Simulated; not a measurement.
The work function (top / bottom face where they differ) in a series of structures.

Cell A: a slab of Cu (fcc, Fm-3m) cut along (100), 45 atoms, square cell of 7.70 Å (59.3 Å²), symmetry P4/mmm within 0.02 Å, 7.2 Å thick under 16 Å of vacuum, in-plane vectors held at the crystal's; planes from bottom to top: Cu9 × 5; all atoms within 0.5 Å of the crystal's sites, so no reconstruction; spin state with PBE: run without spin, k-point mesh 5×5×1.
```xyz
45
Lattice="7.6982 0.0000 0.0000 0.0000 7.6982 0.0000 0.0000 0.0000 23.2579" Properties=species:S:1:pos:R:3 pbc="T T T"
Cu     0.0000     0.0000     8.0412
Cu     2.5661     0.0000     8.0412
Cu     5.1321     0.0000     8.0412
Cu     0.0000     2.5661     8.0412
Cu     2.5661     2.5661     8.0412
Cu     5.1321     2.5661     8.0412
Cu     0.0000     5.1321     8.0412
Cu     2.5661     5.1321     8.0412
Cu     5.1321     5.1321     8.0412
Cu     1.2830     1.2830     9.8017
Cu     3.8491     1.2830     9.8017
Cu     6.4152     1.2830     9.8017
Cu     1.2830     3.8491     9.8017
Cu     3.8491     3.8491     9.8017
Cu     6.4152     3.8491     9.8017
Cu     1.2830     6.4152     9.8017
Cu     3.8491     6.4152     9.8017
Cu     6.4152     6.4152     9.8017
Cu     0.0000     0.0000    11.6290
Cu     2.5661     0.0000    11.6290
Cu     5.1321     0.0000    11.6290
Cu     0.0000     2.5661    11.6290
Cu     2.5661     2.5661    11.6290
Cu     5.1321     2.5661    11.6290
Cu     0.0000     5.1321    11.6290
Cu     2.5661     5.1321    11.6290
Cu     5.1321     5.1321    11.6290
Cu     1.2830     1.2830    13.4563
Cu     3.8491     1.2830    13.4563
Cu     6.4152     1.2830    13.4563
Cu     1.2830     3.8491    13.4563
Cu     3.8491     3.8491    13.4563
Cu     6.4152     3.8491    13.4563
Cu     1.2830     6.4152    13.4563
Cu     3.8491     6.4152    13.4563
Cu     6.4152     6.4152    13.4563
Cu     0.0000     0.0000    15.2167
Cu     2.5661     0.0000    15.2167
Cu     5.1321     0.0000    15.2167
Cu     0.0000     2.5661    15.2167
Cu     2.5661     2.5661    15.2167
Cu     5.1321     2.5661    15.2167
Cu     0.0000     5.1321    15.2167
Cu     2.5661     5.1321    15.2167
Cu     5.1321     5.1321    15.2167
```

Cell B: a slab of Cu (fcc, Fm-3m) cut along (100), 44 atoms, square cell of 7.70 Å (59.3 Å²), symmetry P4mm within 0.02 Å, 7.1 Å thick under 16 Å of vacuum, in-plane vectors held at the crystal's; planes from bottom to top: Cu9 × 4 | Cu8; Cu missing from the crystal's sites; spin state with PBE: run without spin, k-point mesh 5×5×1.
```yaml
crystal:
  lattice:
    - [7.69821, 0.00000, 0.00000]
    - [0.00000, 7.69821, 0.00000]
    - [0.00000, 0.00000, 23.25795]
  atoms:
    - { symbol: Cu, position: [0.00003, 0.00003, 0.34602] }
    - { symbol: Cu, position: [0.33333, 0.00037, 0.34615] }
    - { symbol: Cu, position: [0.66663, 0.00003, 0.34602] }
    - { symbol: Cu, position: [0.00037, 0.33333, 0.34615] }
    - { symbol: Cu, position: [0.33333, 0.33333, 0.34597] }
    - { symbol: Cu, position: [0.66629, 0.33333, 0.34615] }
    - { symbol: Cu, position: [0.00003, 0.66663, 0.34602] }
    - { symbol: Cu, position: [0.33333, 0.66629, 0.34615] }
    - { symbol: Cu, position: [0.66663, 0.66663, 0.34602] }
    - { symbol: Cu, position: [0.16677, 0.16677, 0.42168] }
    - { symbol: Cu, position: [0.49990, 0.16677, 0.42168] }
    - { symbol: Cu, position: [0.83333, 0.16686, 0.42164] }
    - { symbol: Cu, position: [0.16677, 0.49990, 0.42168] }
    - { symbol: Cu, position: [0.49990, 0.49990, 0.42168] }
    - { symbol: Cu, position: [0.83333, 0.49981, 0.42164] }
    - { symbol: Cu, position: [0.16686, 0.83333, 0.42164] }
    - { symbol: Cu, position: [0.49981, 0.83333, 0.42164] }
    - { symbol: Cu, position: [0.83333, 0.83333, 0.42131] }
    - { symbol: Cu, position: [0.00033, 0.00033, 0.49991] }
    - { symbol: Cu, position: [0.33333, 0.00046, 0.50031] }
    - { symbol: Cu, position: [0.66634, 0.00033, 0.49991] }
    - { symbol: Cu, position: [0.00046, 0.33333, 0.50031] }
    - { symbol: Cu, position: [0.33333, 0.33333, 0.50072] }
    - { symbol: Cu, position: [0.66620, 0.33333, 0.50031] }
    - { symbol: Cu, position: [0.00033, 0.66634, 0.49991] }
    - { symbol: Cu, position: [0.33333, 0.66620, 0.50031] }
    - { symbol: Cu, position: [0.66634, 0.66634, 0.49991] }
    - { symbol: Cu, position: [0.16914, 0.16914, 0.57940] }
    - { symbol: Cu, position: [0.49753, 0.16914, 0.57940] }
    - { symbol: Cu, position: [0.83333, 0.16625, 0.57833] }
    - { symbol: Cu, position: [0.16914, 0.49753, 0.57940] }
    - { symbol: Cu, position: [0.49753, 0.49753, 0.57940] }
    - { symbol: Cu, position: [0.83333, 0.50041, 0.57833] }
    - { symbol: Cu, position: [0.16625, 0.83333, 0.57833] }
    - { symbol: Cu, position: [0.50041, 0.83333, 0.57833] }
    - { symbol: Cu, position: [0.83333, 0.83333, 0.57760] }
    - { symbol: Cu, position: [0.00003, 0.00003, 0.65318] }
    - { symbol: Cu, position: [0.33333, 0.99857, 0.65298] }
    - { symbol: Cu, position: [0.66663, 0.00003, 0.65318] }
    - { symbol: Cu, position: [0.99857, 0.33333, 0.65298] }
    - { symbol: Cu, position: [0.66810, 0.33333, 0.65298] }
    - { symbol: Cu, position: [0.00003, 0.66663, 0.65318] }
    - { symbol: Cu, position: [0.33333, 0.66810, 0.65298] }
    - { symbol: Cu, position: [0.66663, 0.66663, 0.65318] }
```

Plane-wave PAW calculations with the program, its PAW set soft_1, cutoff 500 eV. The structures are at rest with PBE, within the held lattices; other levels are single points on them. Neutral cells; Fermi-Dirac smearing of at most 0.10 eV in the solids, energies taken to zero width. The lattices are those relaxed with PBE, so at other levels the solids can be strained. Larger cells are relaxed from a start prepared with the learned potential CHGNet, on a coarser mesh till forces fall under 0.03 eV/Å, which some starts already meet. Cells are local rest points, mostly with their start's symmetry. No correction for cell size. A dispersion term ran beside these levels; it doesn't touch the electrons. Vacuum level less Fermi level; the slabs are metallic.

Question: Give the work function (top / bottom face where they differ) (eV) at the level r2SCAN, cell by cell.

Answer: 
```
system       r2SCAN
------  -----------
A              4.49
B       4.40 / 4.48
```

With r2SCAN the top face's value of A exceeds that of B by 0.09 eV.
